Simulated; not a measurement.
BaTiO3: biaxial strain +2.06 %, plane normal [001], relaxed out of plane

The parent structure is BaTiO₃ (space group P4mm, No. 99; a = 3.9851 Å, c = 4.2043 Å). Axes: x, y, z lie along a, b, c of the conventional cell.

One thing is altered: biaxial strain +2.06 %, plane normal [001], relaxed out of plane (Cartesian); in-plane vectors clamped, the third vector and the atoms free within P4mm symmetry.

Level of theory: PBE, PAW, 420 eV (no spin-orbit coupling), earlier PAW set. k-mesh 8×8×8 (Γ-centred); smearing 0.05 eV (Fermi–Dirac).

```csv
quantity,base,changed,shift
space group,P4mm (No. 99),P4mm (No. 99),–
shortest interatomic distance,1.811 Å,1.821 Å,+0.010 Å
energy relative to the base (free energy F),0 meV/atom,+8.2 meV/atom,+8.2 meV/atom
"pressure (mean of the normal stresses, compression positive)",0.00 GPa,-3.16 GPa,-3.16 GPa
band gap,1.85 eV,1.80 eV,-0.05 eV
gap character,"indirect, A → Γ","indirect, A → Γ",–
smallest direct gap,2.39 eV,2.20 eV,-0.197 eV
width of the top valence band,1.39 eV,1.13 eV,-0.26 eV
out-of-plane strain,–,-2.98 %,–
ratio −ε⊥/ε∥,–,1.45,–
mean in-plane stress (compression positive),–,-4.7 GPa,–
```

The symmetry keeps the polarisation along z in both cells. In-plane tension favours polarisation in the plane, which was not tried, so the strained cell need not be the lowest state at this strain. No phonon test of stability was made. All final runs are without spin polarisation.
